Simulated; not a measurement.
# A computed series for PbI2: response to strain

Base system: PbI$_{2}$ in the CdI2 type structure (space group P-3m1, No. 164; a = 4.5599 Å, c = 7.0539 Å).

Strains are applied to the cell and any free atomic positions relax.

Method: r2SCAN+rVV10 (PAW, scalar-relativistic without spin-orbit coupling).

| isotropic strain (%) | band gap (eV) |
|---|---|
| -2.47 | 2.45 |
| 0 | 2.58 |
| 0.82 | ? |
| 1.84 | 2.67 |

### Question
Fit E_g = E₀ + Dε (ε in %) to the rows shown and predict the withheld row.

### Answer
Least squares on the printed values gives E₀ = 2.58 eV, D = 51.1 meV per % of strain (largest residual 0.00 eV); this predicts 2.62 eV, and the run gives 2.62 eV, in agreement.

Spin-orbit coupling, missing from the scalar runs, can matter with I and Pb. Whether these cells are dynamically stable was not tested.
